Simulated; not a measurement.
Base system: TlSe (space group I4/mcm, No. 140; a = 7.9444 Å, c = 6.9691 Å).

One thing is altered: hydrostatic tension (pressure −2 GPa).

Levels (PAW): PBEsol (420 eV, scalar-relativistic without spin-orbit coupling); PBEsol+SOC (420 eV, noncollinear with spin-orbit coupling).

The geometry is relaxed with PBEsol.

- PBEsol pressure = -20.0 kbar
- PBEsol gap character = indirect, M → k = (0.111, 0.111, 1/3) in the run's primitive reciprocal basis
- PBEsol lowest conduction level above the VBM at special points = Z₀ 0.61 eV; Z 0.61 eV; M 0.67 eV; X 0.93 eV

With PBEsol+SOC at the same geometry, the pressure shrinks by 3.4 kbar (-20.0 kbar → -23.4 kbar); the gap character remains indirect, M → k = (0.111, 0.111, 1/3) in the run's primitive reciprocal basis; the lowest conduction level above the VBM at special points goes from Z₀ 0.61 eV; Z 0.61 eV; M 0.67 eV; X 0.93 eV to Z₀ 0.46 eV; Z 0.46 eV; M 0.47 eV; X 0.86 eV.

Single points use the geometry relaxed with PBEsol. The spin-orbit shifts are approximate. With Tl present, leaving out spin-orbit coupling can change the band edges. Load acts through the strain it causes; cell and atoms are relaxed under it. No phonon test of stability was made. The runs without spin-orbit coupling are not spin-polarised.
